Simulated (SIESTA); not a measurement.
A self-consistent single point of a sheet of CdI₂ (3 atoms in the cell) with SIESTA.

Level of theory: SIESTA 5.4.2 with GGA PBEsol, numerical atomic orbitals DZP, PseudoDojo PBEsol standard norm-conserving potentials (rewritten from UPF to PSML).

```yaml
crystal:
  lattice:
    - [4.24000, 0.00000, 0.00000]
    - [-2.12000, 3.67195, 0.00000]
    - [0.00000, 0.00000, 17.44736]
  atoms:
    - { symbol: Cd, position: [0.00030, 0.98927, 0.50256] }
    - { symbol: I, position: [0.33322, 0.66715, 0.59224] }
    - { symbol: I, position: [0.66648, 0.34358, 0.40520] }
```

Reference input (self-consistent single point, DFT, GGA PBE, numerical atomic orbitals DZP, PseudoDojo PBE standard norm-conserving potentials (rewritten from UPF to PSML)): XC.functional = GGA; XC.authors = PBE; potentials = PseudoDojo PBE standard; PAO.BasisSize = DZP; PAO.EnergyShift = 0.01 Ry; MeshCutoff = 300 Ry; kgrid.MonkhorstPack = 6 6 1; OccupationFunction = FD; ElectronicTemperature = 0.1 eV; MaxSCFIterations = 150; SCF.Mixer.Method = Pulay; SCF.Mixer.Weight = 0.2. This run's input differs from it in these lines:

```diff
@@ -1,2 +1,2 @@
-# files in the folder: Cd.psml I.psml (PseudoDojo PBE standard)
+# files in the folder: Cd.psml I.psml (PseudoDojo PBEsol standard)
 SystemName  CdI2
@@ -24,3 +24,3 @@
 XC.functional                GGA
-XC.authors                   PBE
+XC.authors                   PBEsol
 PAO.BasisSize                DZP
```

Output (repeated stretches shortened):

```
        iscf     Eharris(eV)        E_KS(eV)     FreeEng(eV)     dDmax    Ef(eV) dHmax(eV)
   scf:    1    -5460.932767    -5466.452226    -5466.452226  1.330350 -2.707343 15.365149
   scf:    2    -5470.600185    -5468.835171    -5468.835171  0.242250 -3.306757  6.978289
   scf:    3    -5469.709551    -5469.416930    -5469.416930  0.199384 -3.645537  0.818802
   scf:    4    -5469.460895    -5469.447093    -5469.447094  0.054714 -3.676975  0.157871
   scf:    5    -5469.448272    -5469.447824    -5469.447824  0.005793 -3.683474  0.091252
   [... 4 lines left out ...]
   scf:   10    -5469.448409    -5469.448409    -5469.448409  0.000032 -3.726571  0.000305
   scf:   11    -5469.448409    -5469.448409    -5469.448409  0.000061 -3.726352  0.000074
   scf:   12    -5469.448409    -5469.448409    -5469.448409  0.000014 -3.726361  0.000018
   scf:   13    -5469.448409    -5469.448409    -5469.448409  0.000002 -3.726361  0.000010
SCF Convergence by DM+H criterion
max |DM_out - DM_in|         :     0.0000015976
max |H_out - H_in|      (eV) :     0.0000101174
SCF cycle converged after 13 iterations

Using DM_out to compute the final energy and forces

siesta: E_KS(eV) =            -5469.4484

siesta: E_KS - E_eggbox =     -5469.4484

siesta: Atomic forces (eV/Ang):
     1   -0.088728    0.164727   -0.441588
     2    0.047526   -0.065731    0.344368
     3    0.039714   -0.097510    0.098451
   Tot   -0.001487    0.001486    0.001231
   Max    0.441588
   Res    0.204384    sqrt( Sum f_i^2 / 3N )
   Max    0.441588    constrained

Stress tensor Voigt[x,y,z,yz,xz,xy] (kbar):        5.07        5.59       -2.21       -0.37       -0.04        0.28
(Free)E + p*V (eV/cell)    -5469.9257
Target enthalpy (eV/cell)    -5469.4484

   [... lines left out ...]
siesta: FreeEng =     -5469.448409
siesta: Cell volume =        271.638924 Ang**3
siesta:          -2.81529941         -3.13277553  kBar
   [... lines left out ...]
              0.015   0.017   0.014   0.015   0.016

mulliken: Qtot =       34.000

Mulliken Atomic Populations:
Atom #   charge [q] valence [e]  Species
     1    -0.021316   20.021316  Cd
     2     0.020532    6.979468  I
     3     0.000784    6.999216  I
 Total    -0.000000

siesta: Electric dipole (a.u.)  =    0.000000   -0.000000    0.071453
siesta: Electric dipole (Debye) =    0.000000   -0.000000    0.181615
```

The run converged in 13 iterations. Against the reference run the largest force goes from 0.699 to 0.480 eV/Å and the gap on the mesh goes from 2.858 to 2.802 eV.

The starting cell was generated: these elements placed on a structure prototype, without a prior relaxation; it need not be a known phase or ordering of this composition. Its atoms were displaced at random. Spin-orbit coupling is off. Values carry the incompleteness of an atom-centred basis.
